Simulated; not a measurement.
The reference is BeSe in the zinc blende structure (space group F-43m, No. 216; a = 5.178 Å). Axes: x, y, z lie along the cube axes.

Structures relaxed with PBE, no spin-orbit coupling.

Base:

Simulated powder pattern, Cu Kα1, λ = 1.54056 Å (kinematic, ideal powder, no thermal factors, no anomalous dispersion; the 14 strongest lines at most, above 2 %, up to 2θ = 90°):

```json
[
 {"2θ (°)": "29.86", "I/Imax (%)": "100", "hkl": "(111)"},
 {"2θ (°)": "34.62", "I/Imax (%)": "42", "hkl": "(200)"},
 {"2θ (°)": "49.77", "I/Imax (%)": "40", "hkl": "(220)"},
 {"2θ (°)": "59.13", "I/Imax (%)": "42", "hkl": "(311)"},
 {"2θ (°)": "62.04", "I/Imax (%)": "10", "hkl": "(222)"},
 {"2θ (°)": "73.03", "I/Imax (%)": "6.4", "hkl": "(400)"},
 {"2θ (°)": "80.85", "I/Imax (%)": "17", "hkl": "(331)"},
 {"2θ (°)": "83.41", "I/Imax (%)": "13", "hkl": "(420)"}
]
```

Perturbation: uniaxial stress, 3 GPa compression along x, with the cell and atoms free to relax against it.

Q: Where do the lines fall after the change?

A: 
Simulated powder pattern, Cu Kα1, λ = 1.54056 Å (kinematic, ideal powder, no thermal factors, no anomalous dispersion; the 14 strongest lines at most, above 2 %, up to 2θ = 90°):

```json
[
 {"2θ (°)": "30.01", "d (Å)": "2.975", "I/Imax (%)": "100", "hkl": "(111)"},
 {"2θ (°)": "34.29", "d (Å)": "2.613", "I/Imax (%)": "29", "hkl": "(020)"},
 {"2θ (°)": "35.77", "d (Å)": "2.508", "I/Imax (%)": "13", "hkl": "(200)"},
 {"2θ (°)": "49.28", "d (Å)": "1.848", "I/Imax (%)": "14", "hkl": "(022)"},
 {"2θ (°)": "50.39", "d (Å)": "1.809", "I/Imax (%)": "26", "hkl": "(220)"},
 {"2θ (°)": "58.78", "d (Å)": "1.570", "I/Imax (%)": "29", "hkl": "(131)"},
 {"2θ (°)": "60.74", "d (Å)": "1.523", "I/Imax (%)": "13", "hkl": "(311)"},
 {"2θ (°)": "62.37", "d (Å)": "1.488", "I/Imax (%)": "10", "hkl": "(222)"},
 {"2θ (°)": "72.26", "d (Å)": "1.306", "I/Imax (%)": "4.5", "hkl": "(040)"},
 {"2θ (°)": "80.17", "d (Å)": "1.196", "I/Imax (%)": "5.9", "hkl": "(133)"},
 {"2θ (°)": "81.89", "d (Å)": "1.175", "I/Imax (%)": "11", "hkl": "(331)"},
 {"2θ (°)": "82.48", "d (Å)": "1.169", "I/Imax (%)": "4.7", "hkl": "(042)"},
 {"2θ (°)": "83.33", "d (Å)": "1.159", "I/Imax (%)": "4.5", "hkl": "(240)"},
 {"2θ (°)": "85.89", "d (Å)": "1.131", "I/Imax (%)": "4.2", "hkl": "(420)"}
]
```

The indices refer to the base's conventional cell; one index is shown for lines that coincide. The space group is now I-4m2 (No. 119).

Load acts through the strain it causes; cell and atoms are relaxed under it. Stability under load was not tested beyond the relaxation.
